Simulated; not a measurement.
Output of an unnamed-code run (abridged):

```
WARN the atoms were moved onto the symmetric positions of the space group found under crystal.symmetry.tolerance 1.0e-5 (fractional …
WARN basis.ecutwfc = 420 eV, the default
WARN dft: RAYON_NUM_THREADS=1 ignored (pool sized by the plan → 1); use --threads N
Pseudopotentials: kind: paw
Pseudopotential: Ru, paw, valence charge 16
Pseudopotential: Os, paw, valence charge 16
Crystal: 2 atoms, lattice volume = 26.621 Å³
Basis set: ecut = 420 eV, 537 PW (Γ)
Bands: 20, of which v1, the nominal top of the filled ones, is band 16 counted from 1 (15 counted from 0)
Symmetry: 12 space group operations
Space group: P-6m2 (ITA 187), of the structure as read, at distance tolerance 3.0e-5 Å
k-points: 36 of 405 (time reversal used)
PAW frozen core: Ru, regenerated for the run's functional, and the local potential with it
PAW frozen core: Os, regenerated for the run's functional, and the local potential with it
Initial density: superposition of atomic densities (chi_scale 0.1, normalization cell)
Initial wavefunctions: pseudopotential atomic-orbital guess
Eigensolver: davidson
Functional: x = slater, c = lda
SCF iter   1: F=—  HF=-16879.414180 eV  |F-HF|=—  |Δ(HF+E_count)|=         —  Δρ=1.45e-1  dr2=9.01e0  ethr=3.10e-3  ⟨swp⟩=4.7  Hψ=2850  notcnv=0
all-band conjugate gradients solve this SCF's bands
preconditioner: auto → none
SCF iter   2: F=—  HF=-16878.548307 eV  |F-HF|=—  |Δ(HF+E_count)|=   8.66e-1  Δρ=9.54e-2  dr2=4.63e0  ethr=3.10e-3  ⟨swp⟩=2.4  Hψ=1384  notcnv=0
SCF iter   3: F=—  HF=-16877.952365 eV  |F-HF|=—  |Δ(HF+E_count)|=   5.96e-1  Δρ=1.20e-2  dr2=3.74e-2  ethr=3.10e-3  ⟨swp⟩=2.1  Hψ=1128  notcnv=0
SCF iter   4: F=—  HF=-16877.942955 eV  |F-HF|=—  |Δ(HF+E_count)|=   9.41e-3  Δρ=2.56e-3  dr2=8.31e-4  ethr=1.17e-4  ⟨swp⟩=2.2  Hψ=1439  notcnv=0
SCF iter   5: F=—  HF=-16877.943173 eV  |F-HF|=—  |Δ(HF+E_count)|=   2.18e-4  Δρ=5.36e-4  dr2=6.96e-5  ethr=2.60e-6  ⟨swp⟩=2.0  Hψ=1152  notcnv=0
SCF iter   6: F=—  HF=-16877.943168 eV  |F-HF|=—  |Δ(HF+E_count)|=   4.66e-6  Δρ=1.02e-4  dr2=4.20e-6  ethr=2.18e-7  ⟨swp⟩=2.2  Hψ=1176  notcnv=0
SCF iter   7: F=-16877.943168 eV  HF=-16877.943168 eV  |F-HF|=3.43e-8  |Δ(HF+E_count)|=   2.73e-7  Δρ=1.98e-5  dr2=5.67e-8  ethr=3.13e-10  ⟨swp⟩=4.1  Hψ=2903  notcnv=0
SCF 1 converged in 7 iterations: F = -16877.943168 eV  dr2 = 5.67e-8
SCF converged after 7 iterations
Free energy (F): -16877.943168 eV
Harris-Foulkes:  -16877.943168 eV  (|F-HF|=3.43e-8)
Internal energy: -16877.904833 eV  (E = F + TS)
E sigma→0 (E₀):  -16877.924000 eV
Entropy (-TS):   -0.038336 eV (-19.168 meV/atom)
Fermi energy:    25.480537 eV
--- Per-component energies (eV) ---
  E_band       = -100.443526
  E_kinetic    = 956.523590
  E_local      = -2123.979671  (includes V_loc(G=0)·N_el)
  E_nonlocal   = 620.890414
  E_hartree    = 727.001173
  E_xc         = -403.460334
  E_vxc        = -463.091850  (∫ρ·V_xc dr)
  E_paw        = -12164.179431  (= ΣΔE_a)
  E_vpaw       = -544.781911  (= ΣTr[D̂ρ^β])
  E_aug_tail   = 0.000967  (compensation charges beyond the density's cutoff)
  E_ewald      = -4491.636048
  E_core_change = 0.934507  (= ΣΔE_core)
  E_smearing   = -0.038336  (= −TS)
  E_closure    = 0.000000  (closes the sum)
  Σ components = -16877.943168   (vs F -16877.943168, Δ=0.00e0)
--- Forces (eV/Å), atoms counted from 1 ---
  atom   1  Ru     0.00000000     0.00000000     0.00000000
  atom   2  Os     0.00000000    -0.00000000     0.00000000
  max |Σ_I F_I| component: 1.85e-17 eV/Å
--- Stress (GPa, compression-positive) ---
        1.982006      -0.000000       0.000000
       -0.000000       1.982006       0.000000
        0.000000       0.000000       3.838780
  P = ⅓ Tr σ = 2.6009 GPa (26.009 kbar)
  The stress holds the Pulay correction. Without it, at fixed plane waves, as pw.x and ABINIT print it: P = 2.3923 GPa
--- Band table (eV; the first three rows and the last of 36) ---
  k-point 0: bands = ["-61.2010", "-47.6173", "-20.7122", "-20.1029", "-20.1029", "-17.5915", "-17.2093", "-17.2093", "15.3631", "18.2856", "22.3925", "22.3925", "22.6749", "23.2286", "23.2286", "23.8132", "23.8132", "26.1413", "26.9559", "26.9559"]
  k-point 1: bands = ["-61.2010", "-47.6179", "-20.6687", "-20.1019", "-20.1019", "-17.6487", "-17.2106", "-17.2106", "15.7839", "18.4637", "22.1691", "22.1691", "22.4235", "22.9459", "22.9459", "24.4439", "24.4439", "24.7619", "26.9782", "26.9782"]
  k-point 2: bands = ["-61.2008", "-47.6188", "-20.5950", "-20.1002", "-20.1002", "-17.7448", "-17.2128", "-17.2128", "16.6584", "18.8285", "22.0215", "22.0645", "22.0645", "22.4539", "22.4539", "22.6719", "25.5634", "25.5634", "26.6746", "26.6746"]
  k-point 35: bands = ["-61.1199", "-47.4873", "-20.7574", "-20.7134", "-20.4880", "-17.7654", "-17.7159", "-17.5707", "19.9116", "19.9443", "20.2219", "20.9263", "22.0206", "22.3796", "23.8850", "24.5022", "26.7331", "27.0758", "32.9530", "34.2845"]
```

The structure:

```xyz
2
Lattice="2.6913 0.0000 0.0000 -1.3456 2.3307 0.0000 0.0000 0.0000 4.2440" Properties=species:S:1:pos:R:3 pbc="T T T"
Ru     0.0000     1.5538     0.0000
Os     1.3456     0.7769     2.1220
```

### Question
Reconstruct the input of this run.

### Answer
Other spellings and defaults could give the same log, and not every line can be read from it. The input that was run (DFT, LDA (PW92), plane waves, PAW files made with PBE):

Unnamed-code input:
```yaml
crystal:
  lattice:
    - [2.691286, 0.000000, 0.000000]
    - [-1.345643, 2.330722, 0.000000]
    - [0.000000, 0.000000, 4.243986]
  atoms:
    - { symbol: Ru, position: [0.333333, 0.666667, 0.000000] }
    - { symbol: Os, position: [0.666667, 0.333333, 0.500000] }
kpoints:
  mp_grid: { grid: [9, 9, 5] }
hamiltonian:
  xc: lda
  pseudopotentials: { paw: { folder: ./paw }, kind: paw }
scf:
  occupations: { method: fermi_dirac, width: 0.0073 Ry }
output:
  forces: true
  eigenvalues: true
  stress: true
```

The starting cell comes from a database of computed structures (which also holds hypothetical and non-ambient phases and stackings), without a prior relaxation at this level. Its lattice was rescaled by a random factor within 2.5 % of one. Spin-orbit coupling is off. Spin polarisation is off. The unnamed code's pressure includes its estimate of the finite-basis (Pulay) stress.

The unnamed code is an electronic-structure program.
